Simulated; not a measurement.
A structure of tetragonal WSi2 (0 0 1) on rock-salt PbTe (0 0 1) (film strained to the substrate, started from cuts of the bulks and a machine-learned relaxation; slabs Pb4Te4 and W8Si12, which can lie off the formulas) off equilibrium:

```xyz
28
Lattice="4.6466 0.0000 0.0010 0.0000 4.6466 -0.0240 1.9416 -1.3020 26.5735" Properties=species:S:1:pos:R:3 pbc="T T T"
Pb     4.6333    -0.0188     4.7842
Pb     2.5548     2.1171     0.8306
Pb     4.9047     0.1666    11.3881
Pb     2.3193     2.2820     7.5639
Te     2.3589     2.2690     4.4220
Te     4.9916    -0.3192     1.0048
Te     2.5904     2.4974    11.3451
Te     4.6784    -0.0104     7.9621
W      3.8339     3.7573    17.5192
W      1.5073     1.4318    17.5321
W      3.7325     1.4586    13.7156
W      1.5434     3.6511    13.7039
Si     3.8638     3.7843    14.8072
Si     1.4135     1.3373    14.8201
Si     3.8280     1.4304    16.2660
Si     1.5139     3.7428    16.2532
W      3.7104    -0.9057    25.2392
W      6.2100     1.5932    25.2275
Si     3.8359     1.4390    18.7890
Si     1.5122    -0.8803    18.7997
Si     3.8355    -0.8657    20.1664
Si     1.5082     1.4518    20.1544
W      3.8328     1.4606    21.4106
W      6.1513    -0.8587    21.4220
Si     3.8236    -0.8608    22.6851
Si     6.1604     1.4760    22.6744
Si     3.8790     1.4198    24.1256
Si     6.0398    -0.7412    24.1298
```

These are PBE (plane waves to 420 eV, PAW) values and carry that method's errors. Spin–orbit coupling is left out; the runs are not spin-polarised. Its k-point mesh 7×7×1, Fermi–Dirac width 0.05 eV.

**Question.** What forces act on the atoms (eV/Å, in the order given), and what is the pressure?

**Answer.** 
```tsv
atom	Fx	Fy	Fz
Pb1	0.018	-0.010	0.125
Pb2	-0.342	0.346	0.688
Pb3	-0.047	-0.054	-0.255
Pb4	0.020	0.009	-0.022
Te5	0.015	-0.026	0.212
Te6	0.165	-0.164	-0.430
Te7	0.021	0.025	0.127
Te8	0.014	-0.007	-0.376
W9	-0.006	0.044	0.038
W10	-0.112	-0.081	0.017
W11	-0.003	0.132	-0.079
W12	0.168	-0.018	-0.099
Si13	-0.184	-0.186	0.359
Si14	0.273	0.256	0.333
Si15	-0.112	0.003	-0.758
Si16	0.009	-0.090	-0.762
W17	0.242	0.019	0.018
W18	0.002	-0.232	0.014
Si19	-0.046	0.051	0.546
Si20	0.006	-0.040	0.549
Si21	-0.057	-0.052	-0.595
Si22	0.018	0.051	-0.598
W23	0.073	-0.103	0.043
W24	-0.137	0.124	0.060
Si25	-0.183	-0.014	0.789
Si26	0.005	0.171	0.786
Si27	-0.211	0.225	-0.363
Si28	0.388	-0.378	-0.368
```

Pressure: -1.90 GPa.
